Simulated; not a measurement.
Consider this model of amorphous alumina (Al72O108).

```xyz
180
Lattice="12.5933 -0.1544 -0.2681 -0.1544 12.8661 -0.2031 -0.2681 -0.2031 13.0502" Properties=species:S:1:pos:R:3 pbc="T T T"
Al     3.7324     9.7648     8.7704
Al     6.5922     3.5579     4.7923
Al     1.7440    11.3815     3.8611
Al     6.0890    10.8422    10.1583
Al     4.6023     5.1078    10.4470
Al     0.8904     9.0808     4.7465
Al     4.6787     1.7956     5.9219
Al    10.6598     2.0065     0.3646
Al     4.0721     9.7739     3.0724
Al     0.6019     0.1867    12.8173
Al     1.3372     1.8141     5.6047
Al     8.5233     1.4106     5.6104
Al     6.6533    11.8437     4.4366
Al     1.8827     0.9286     2.7709
Al    12.0212     9.6324     8.8747
Al     7.3830     8.4458     7.4009
Al    11.0340     7.2219    12.6576
Al     9.6140     4.0928     4.0224
Al     5.3014    10.3639     6.1584
Al     9.1686     5.5167     6.7953
Al    10.0308     4.0931    11.2379
Al    10.7354     8.8317     4.1457
Al     7.2280     4.5781    12.2458
Al     9.7365    10.3483     6.7184
Al     6.6448     0.6845     7.5553
Al     5.1500     2.9052    12.2069
Al     9.1958    10.9795    10.4397
Al     9.0141    10.1258     0.4361
Al     2.0298     5.9456    11.8973
Al     4.7877     5.4775     0.6493
Al    11.3862    10.2388    11.7651
Al     8.5213     1.1235    10.8901
Al     4.3371     3.5737     2.5529
Al     5.9732     6.9292     5.5419
Al     6.3682     1.4140     2.4603
Al    11.4238     2.9913     5.8696
Al     1.0014    11.8781     6.9366
Al     2.7606     6.4891     4.1844
Al     8.7288     6.7004    11.6634
Al     9.2144    11.4208     3.6762
Al     9.9048     5.2469     1.0397
Al     4.3962    12.4960     2.4233
Al     3.4152     1.8744     0.6924
Al     1.9940     4.2783     9.0800
Al    11.6403    11.1742     2.5410
Al     5.3194     6.8821     2.8859
Al     5.9225     7.8325    10.2012
Al     0.5713     5.6311     1.6463
Al     6.6547     5.8524     8.0687
Al     3.8381    12.4163     8.3382
Al    12.3168     2.6721     9.4660
Al     1.6945     7.4479     9.2084
Al    11.2541    -0.0128     5.6214
Al     4.6980     2.4059     8.9773
Al     1.4579    11.6777     9.7198
Al     1.1623     8.9659    11.8432
Al    12.0874     2.7073     2.7875
Al     5.7604    10.7828     0.1530
Al     8.2979     6.3334     3.8991
Al     1.6535     6.3971     6.5496
Al    11.6575     5.1620     7.6486
Al    11.6108     7.6924     7.0068
Al     7.9150     8.9113     3.0240
Al     2.5322     1.6747    10.9491
Al     4.0359     4.6758     6.6606
Al     3.9184     8.3572     0.4406
Al     5.1722     0.1766    11.0858
Al     7.5716     3.6567     9.3402
Al     6.8632     7.8572     0.2277
Al     7.9938     0.2591     0.1441
Al     9.9703     0.4690     8.2919
Al     0.3081     3.2815    12.8523
O      2.7122     5.2949     5.6165
O      7.7191     6.8795     6.5071
O      4.1873     1.2961    12.2054
O     10.1634     3.7948    -0.0327
O      7.7784     1.1130     1.6030
O      9.3444     7.8965     3.5044
O      9.4280     5.5537     5.0424
O      9.1245     5.0836     2.6233
O      4.5357     6.8425    10.2999
O      0.3998     0.3160     6.1564
O      4.9670     3.5573     5.6572
O      7.5052    11.3432     0.2960
O      2.6500     9.3711    -0.0416
O      2.1105     5.9592     8.2300
O      4.8785     0.9593     1.5350
O     10.3856     6.4872     7.6991
O     10.8940     9.2824     7.4677
O      6.8692     7.6093     3.6587
O      3.5679     6.6312     0.0180
O      0.5827    12.1719     2.7898
O      6.0812     6.6166     1.2342
O      5.9262     8.6871     6.3564
O      9.9201    10.7138     1.9875
O      9.4864     8.1022    12.6291
O      8.9553     2.7243    10.2227
O      8.2874     4.9623    10.8213
O      6.9572     0.4504    11.5456
O      8.4280    -0.1137     4.6573
O      8.4488     0.9318     7.4128
O      4.6990    10.9242     1.6739
O     12.1134     9.5343     3.1886
O      5.1142    11.3900    11.6590
O      7.0824     7.4526    11.5659
O     12.0937     8.5818    12.2705
O      3.9105     0.9469     9.8596
O      0.0908     4.4643     9.0236
O      4.4799     3.2357    10.5867
O      1.1032     5.3569    -0.0936
O      5.2760     5.9312     6.9283
O     10.8485    12.1674     3.8238
O      6.5281     2.2014     8.8660
O      6.7837     5.3542     4.5064
O      3.0349     1.5960     5.4852
O      7.6584    10.2548    10.4010
O      0.2694    11.1720     8.3956
O     11.7115     3.3591    11.0543
O      9.2898    -0.2031     9.8726
O     11.2956     3.6083     4.1409
O      4.3183     8.2696     2.2029
O      1.9494     2.5260    12.5075
O      7.8588     8.9070     1.2555
O      3.1553    11.1632     9.6904
O      0.7696     1.8877     3.8349
O      1.8786     7.6743     5.2824
O      8.4824     5.9534     0.1665
O      4.4824     7.0216     4.4710
O      5.0153    10.5064     4.3890
O      6.5725     1.6956     5.8303
O      7.0056     7.4426     8.8414
O      8.3613     3.0021     4.6727
O      3.5797     3.6865     8.1202
O      9.6697    10.7368    12.1972
O      2.6981     4.9760    10.6110
O      1.5288     2.6115     9.7756
O     10.3543    12.0432     6.8716
O      2.6834     8.5300     8.3507
O      8.0138     4.6487     7.8585
O      6.0681     4.7869     9.3833
O      9.7775    10.1182     4.9327
O      1.2122    10.7731     5.5057
O      7.5987    10.5553     3.5214
O     10.5012     4.0709     6.8991
O      2.1453     0.5948     1.0129
O      2.9298    12.6000     3.3518
O      5.4515     4.9814    12.1402
O      0.0621     8.0909     8.7732
O      6.8905     2.9029    12.4157
O      0.5136     3.0636     6.4696
O     12.3392     1.6627    -0.2560
O     10.4293     5.9878    11.4609
O      5.5109     9.0174    -0.1450
O      4.3440     5.3414     2.5011
O      9.2533     0.7913    12.5054
O      5.6444    12.2705     9.1674
O      0.6871    10.1683    10.6296
O      6.3084    11.8806     6.2079
O      8.2325     9.9171     7.4221
O      2.3403     9.7646     3.4941
O     11.2883     1.5304     8.6795
O      2.1342    12.7009     7.9461
O      4.5648     3.6153     0.6996
O     10.4115     1.5315     5.7048
O      0.1674     3.8911     1.7154
O      1.4862     7.3900    11.0042
O     -0.0945    11.7781    -0.1121
O     11.9258     8.2637     5.2948
O      1.4527     0.1614    11.1663
O     10.7548    10.2041    10.0411
O      4.7893     1.0008     7.5300
O      2.9779     2.4874     2.4334
O      5.2608     9.3851     9.6110
O      1.6201     6.2577     2.8664
O     10.7383     1.9096     2.0731
O     11.4739     6.2749     1.0412
O      5.9150     0.1230     3.6385
O     -0.0564     6.2723     6.7503
O      5.8858     2.9580     3.2101
O      4.1171    10.7999     7.3563
```

Level of theory: PBE, scalar-relativistic without spin-orbit coupling (plane waves to 420 eV, PAW).

It comes from a melt-quench run on a machine-learned potential (CHGNet), relaxed afterwards by DFT. O atoms were pushed apart under 1.9 Å during the dynamics, to hinder bonds among them. The hot cell started wider than the set density and was brought back towards it in steps. It is the lowest in DFT energy of 4 quenches. It is a model cell: composition and starting density were chosen by hand, and all elements were melted together. No dispersion term was used. Its density started from a set value of 2.88 and ended at 2.88 g/cm³. The simulated quench (nominally 280 K/ps over its main leg) is rapid and tends to freeze in more defects than a deposited or slowly cooled glass has. Values belong to this one cell and scatter from quench to quench. The volume was held where the preparation left it and the shape relaxed, at a PBE pressure of 0.2 GPa.

Bonds are counted up to Al-Al 2.66 Å, Al-O 2.26 Å, O-O 1.58 Å. Two cations that share two anions don't count as bonded, nor two that share one unless they lie closer than Al-Al 2.59 Å.

Give the coordination numbers, mean bond lengths and angles.


- Mean coordination of Al by anions: 4.44 (43 with 4, 26 with 5, 3 with 6)
- Mean coordination of O: 2.96 (13 with 2, 86 with 3, 9 with 4)
- Mean Al-O bond: 1.839 Å (spread 0.088 Å, 320 counted)
- Bond angle at Al: mean 107.6°, spread 21.9°
- Bond angle at O: mean 116.0°, spread 18.4°

List the pairs of like atoms that count as bonded by the rules above.

There are none by these rules.
